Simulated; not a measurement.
# Response to strain in NaI

The parent structure is NaI in the rock salt structure (space group Fm-3m, No. 225; a = 6.529 Å). Axes: x, y, z lie along the cube axes.

Strains are applied to the cell and any free atomic positions relax.

The values are results of PBE (plane waves to 420 eV, PAW, without spin-orbit coupling), not measurements.

Candidates:
(a) isotropic strain −3.64 %
(b) isotropic strain +3.13 %
(c) tensor shear ε_yz = +1.14 %

Notes on the quantities. energy relative to the base: free energy F.

### Question
Order them by energy relative to the base, highest first.

### Answer
(a) isotropic strain −3.64 % (+23 meV/atom), (b) isotropic strain +3.13 % (+13 meV/atom), (c) tensor shear ε_yz = +1.14 % (+0.4 meV/atom)

Stability against distortions was not tested.

The program is an electronic-structure code.
